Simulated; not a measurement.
Effective masses and thermopower of WO3 under load (space group R-3m)

Given:

```
WO3
1.0
    3.80106     0.00898     0.00898
    0.00898     3.80106     0.00898
    0.00898     0.00898     3.80106
W O
1 3
Direct
  0.00000   0.00000   0.00000
  0.00000   0.00000   0.50000
  0.50000   0.00000   0.00000
  0.00000   0.50000   0.00000
```

Method: PBEsol with spin-orbit coupling, rigid bands (plane waves, PAW). Condition of this run: uniaxial stress along [111] of -1 GPa (compression positive) (the target of the relaxation). Geometry: cell and atoms relaxed with PBEsol, then loaded as said.

The band gap is 0.39 eV and the electron conductivity mass (300 K, dilute) is 0.26 mₑ. The hole conductivity mass (300 K, dilute) is 1.99 mₑ. The effective density of states N_c (300 K) is 6.8e18 cm⁻³ and the effective density of states N_v (300 K) comes out as 6.8e20 cm⁻³. The density-of-states mass, electrons is 0.42 mₑ, the density-of-states mass, holes is 9.0 mₑ and the Seebeck coefficient, n-type 1e19 cm⁻³, 300 K comes out as -218 μV/K. The best n-type power factor at 300 K for τ = 10 fs (best axis; densities from 1e16 to 1e21 cm⁻³ tried, whether or not they can be reached) comes out as 24 μW/(cm·K²) at 3e20 cm⁻³. The Seebeck coefficient, p-type 1e19 cm⁻³, 300 K is 570 μV/K.

Rigid bands; masses and Seebeck coefficients take one relaxation time τ for all states and one kind of carrier; polarons and phonon drag are left out.

WO3 under load (space group R-3m) is not the form stable at room temperature and pressure; it is a metastable, high-pressure, high- or low-temperature or hypothetical form.
